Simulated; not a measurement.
# VN: isotropic strain −0.54 %

The parent structure is VN (space group P-6m2, No. 187; a = 2.711 Å, c = 2.621 Å; a cell from a computed database, its experimental status unchecked; relaxed with 0.1 eV smearing).

The change: the cell is scaled by 0.9946 in all directions; the atoms relax in the strained cell.

The values are results of plane-wave PAW DFT at the PBEsol level (unnamed code 420 eV), without spin-orbit coupling, earlier PAW set, not measurements. Γ-centred 24×24×22 mesh, Fermi–Dirac width 0.1 eV.

The volume per atom falls by 0.13 Å³, from 8.34 Å³ to 8.21 Å³ and the space group remains P-6m2 (No. 187). The energy goes up by 2.5 meV/atom and the pressure (mean of the normal stresses, compression positive) goes from zero to 6.1 GPa. The band gap stays zero.

Whether these cells are dynamically stable was not tested. Starting moments died away, wholly or in part, for the base; another magnetic solution may exist. The final runs are not spin-polarised.
